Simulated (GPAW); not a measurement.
# How a calculation on TaNO (P2_1/c, 12 atoms in the cell) responds to its settings

TaNO is taken in the monoclinic space group P2₁/c (No. 14), Pearson symbol mP12. Lattice parameters: a = 4.9900 Å, b = 5.0500 Å, c = 5.2000 Å, α = 90.00°, β = 99.80°, γ = 90.00°. O on 4e sees 3 Ta at 2.022–2.159 Å. Ta on 4e is surrounded by 3 O at 2.022–2.159 Å and 4 N at 2.057–2.156 Å. N on 4e sees 4 Ta at 2.057–2.156 Å. (Neighbours: up to the widest gap in distance over summed covalent radii, below 1.35, at either atom; cation-cation and far metal-metal contacts left out.)

Base run A: LDA (Perdew-Wang 92), GPAW PAW datasets LDA (gpaw-data 1.0.1) (GPAW 25.7.0), self-consistent single point.

Its settings: mode = pw; ecut = 950 eV; xc = LDA; kpts = 2 2 2; mesh shift (steps) = 0 0 0; occupations.name = fermi-dirac; occupations.width = 0.1 eV; nbands = -16; convergence.density = 1e-05 e/electron; convergence.energy = 1e-05 eV/electron; symmetry.symmorphic = false; symmetry.tolerance = 0.0005; maxiter = 120.

The starting cell comes from a database of published, mostly measured structures (it also holds non-ambient and calculated ones), without a prior relaxation at this level. Spin-orbit coupling is off. Spin polarisation is off. In the base run, forces exceed 1 eV/Å.

ΔF is the free energy per atom less that of run A. 

Run A gave: largest force (eV/Å) 1.518; TS (meV/atom) 0.0.

Runs:
- B: occupations.width: 0.1 eV → 0.025 eV; nbands: -16 → -4; convergence.bands: default → -2
- C: occupations.width: 0.1 eV → 0.2 eV; nbands: -16 → -4; convergence.bands: default → -2
- D: occupations.width: 0.1 eV → 0.5 eV; nbands: -16 → -4; convergence.bands: default → -2
- E: occupations.width: 0.1 eV → 0.8 eV; nbands: -16 → -4; convergence.bands: default → -2

A negative nbands is the number of empty bands: 16 in run A, 4 in the others. Four are too few for the wide smearing of D and E, where higher bands would also be partly filled. Their free energies, TS and forces therefore hold for this band count and aren't the converged effect of the smearing width alone.

What does run D change against A?

The free energy goes down by 29.2 meV/atom and the largest force goes from 1.518 to 1.435 eV/Å.

What does run E change against A?

The free energy falls by 145 meV/atom and the largest force goes from 1.518 to 1.274 eV/Å.

| run | ΔF (meV/atom) | largest force (eV/Å) | TS (meV/atom) |
|---|---|---|---|
| A | 0.00 | 1.518 | 0.0 |
| B | 0.00 | 1.518 | 0.0 |
| C | -0.28 | 1.517 | 1.9 |
| D | -29.2 | 1.435 | 112.2 |
| E | -144.5 | 1.274 | 434.9 |
